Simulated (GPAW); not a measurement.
A short convergence ladder for CsI (Pm-3m, 2 atoms in the cell)

```
CELL_PARAMETERS angstrom
      4.55629     0.00000     0.00000
      0.00000     4.55629     0.00000
      0.00000     0.00000     4.55629
ATOMIC_POSITIONS crystal
  Cs 0.00000 0.00000 0.00000
  I  0.50000 0.50000 0.50000
```

Base method: PBEsol, GPAW PAW datasets PBEsol (made by gpaw-setup) (plane waves; GPAW).

Base settings: mode = pw; ecut = 600 eV; xc = PBEsol; kpts = 3 3 3; mesh shift (steps) = 0 0 0; occupations.name = fermi-dirac; occupations.width = 0.01 eV; nbands = -8; convergence.forces = 0.001 eV/Å; convergence.bands = -6.

**The force threshold of a relaxation**

On CsI (P4mm, 2 atoms in the cell): one atom moved by 0.15 angstrom.

In this ladder: convergence.density = 1e-05 e/electron; optimizer = LBFGS.

The mesh stays at the base's, so the ladder's end is converged at best in this setting alone.

Only quantities that move along the ladder and can be compared are tabulated.

```tsv
fmax	free energy less the last step's (meV/atom)	largest force left (eV/Å)	relaxation steps
0.2 eV/Å	3.65	0.0979	0
0.1 eV/Å	3.65	0.0979	0
0.05 eV/Å	0.02	0.0077	2
0.02 eV/Å	0.02	0.0077	2
0.005 eV/Å	0.00	0.0004	3
0.001 eV/Å	0.00	0.0004	3
```

Coarsest fmax that holds the largest force left within 0.02 eV/Å of the last step, with all finer ones: 0.05 eV/Å; the step before is off by 0.097 eV/Å.

Coarsest fmax that holds the free energy within 1 meV/atom of the last step, with all finer ones: 0.05 eV/Å; the step before is off by 3.7 meV/atom.

Two neighbours can agree and both be off: 0.2 eV/Å and 0.1 eV/Å differ by 0.00 meV/atom in the free energy, yet lie about 3.7 meV/atom from the last step.

On the base run: the starting cell has typed, rounded lattice constants, without a prior relaxation at this level. Its lattice was rescaled by up to half a per cent.
